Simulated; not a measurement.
Base system: BeSe in the zinc blende structure (space group F-43m, No. 216).

```
BeSe
1.0
    0.00000     2.58878     2.58878
    2.58878     0.00000     2.58878
    2.58878     2.58878     0.00000
Be Se
1 1
Direct
  0.00000   0.00000   0.00000
  0.25000   0.25000   0.25000
```

Cartesian axes are those of the cell as printed.

Level of theory: PBE, PAW, 420 eV (no spin-orbit coupling).

Modification: a pure shear with ε_xy = ε_yx = 0.0143, atoms relaxed at fixed cell.

**Question.** Predict the stress tensor and what it implies for the stiffness.

**Answer.** Stress of the strained cell less that of the base (GPa, compression positive):
```
   0.06   -1.89    0.00
  -1.89    0.06    0.00
   0.00    0.00   -0.01
```

Then −Δσ/γ with γ = 2ε = 0.0286 gives secant stiffness values (nonlinear terms included at this strain): C66 ≈ 66 GPa.

No phonon test of stability was made.
